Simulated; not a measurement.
# Equilibrium lattice constant a of SnF4 (I4/mmm, No. 139) at several levels of theory

No measured value is used here.

```tsv
level (code)	value (Å)
LDA	4.042
PBE	4.161
PBEsol	4.105
PBE-D3(BJ)	4.139
PBE-D4	(withheld)
r²SCAN	4.077
r²SCAN-D4	4.070
r²SCAN+rVV10	(withheld)
```

### Question
Complete the blanks.

### Answer

- PBE-D4, value (Å): 4.136
- r²SCAN+rVV10, value (Å): 4.062

The program's density-functional and Hartree–Fock values are scalar-relativistic unless marked +SOC, with PAW data made under PBE.
